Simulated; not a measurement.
Start from SnSe in the GeS type structure (space group Pnma, No. 62; a = 11.230 Å, b = 4.112 Å, c = 4.236 Å).

Structures relaxed with PBEsol-D3(BJ) (PAW; 420 eV plane waves; no spin-orbit coupling), earlier PAW set.

Base:

Simulated powder pattern, Cu Kα1, λ = 1.54056 Å (kinematic, ideal powder, no thermal factors, no anomalous dispersion; the 14 strongest lines at most, above 2 %, up to 2θ = 90°):

| 2θ (°) | I/Imax (%) | hkl |
|---|---|---|
| 26.33 | 7.9 | (201) |
| 30.27 | 12 | (011) |
| 31.32 | 100 | (111) |
| 31.85 | 49 | (400) |
| 38.83 | 48 | (311) |
| 42.65 | 14 | (002) |
| 44.01 | 22 | (020) |
| 44.51 | 7.5 | (411) |
| 51.07 | 24 | (511) |
| 54.20 | 12 | (402) |
| 55.34 | 20 | (420) |
| 62.95 | 8.4 | (022) |
| 72.29 | 10 | (422) |
| 72.98 | 8.4 | (131) |

It is then changed as follows: cell and atoms relaxed at a pressure of 45 GPa.

Q: Predict the new powder pattern.

A: 
Simulated powder pattern, Cu Kα1, λ = 1.54056 Å (kinematic, ideal powder, no thermal factors, no anomalous dispersion; the 14 strongest lines at most, above 2 %, up to 2θ = 90°):

```csv
2θ (°),I/Imax (%),hkl
24.83,8.0,(101)
35.40,100,(111)
36.25,47,(400)
44.08,64,(311)
47.26,23,(002)
50.93,18,(020)
58.34,17,(511)
60.97,20,(402)
64.10,17,(420)
72.00,13,(022)
76.43,13,(711)
80.06,9.1,(113)
83.37,17,(422)
85.65,17,(313)
```

The indices refer to the base's conventional cell; one index is shown for lines that coincide. The space group is now Cmcm (No. 63).

A case with no gap was solved on a k-mesh chosen for an insulator, which is coarse for it. Load acts through the strain it causes; cell and atoms are relaxed under it. Stability against distortions was not tested. Competing high-pressure phases were not computed. The final runs are not spin-polarised. Along this pressure series the structure jumps between pressure 1.8 GPa and pressure 4.2 GPa; cells beyond that are another form of it. The D3 term's C6 switches between coordination references near this geometry, which can add small steps to energies.
